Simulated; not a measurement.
CaO in the rock salt type, held in plane at the (001) lattices named and relaxed along the normal at PBE; compressive side. Left out are strains over 5 %, unequal in-plane strains and gaps under 0.1 eV.

Computed with PBE (plane waves to 420 eV, PAW). Spin–orbit coupling is left out; PBE gaps are too small against experiment.

| in-plane lattice of | in-plane strain (%) | PBE gap (eV) |
|---|---|---|
| CdO -2 % | -3.290 | 3.56 |
| CaO -3 % | -3.000 | 3.57 |
| NaF | -2.710 | 3.58 |
| ZrC | -2.530 | withheld |
| LuN | -1.440 | 3.61 |
| CdO | -1.320 | 3.62 |
| CaO -1 % | -1.000 | 3.63 |
| CdO +1 % | -0.3300 | 3.65 |

Fit y = a + b x to the rows shown by least squares, with x the second column and y the third, and predict the withheld row.

The fit gives a = 3.658 and b = 0.0297, with a root-mean-square miss of 0.002 on the rows shown. At x = -2.530 it predicts 3.58; the run gives 3.58, a miss of 0.00.
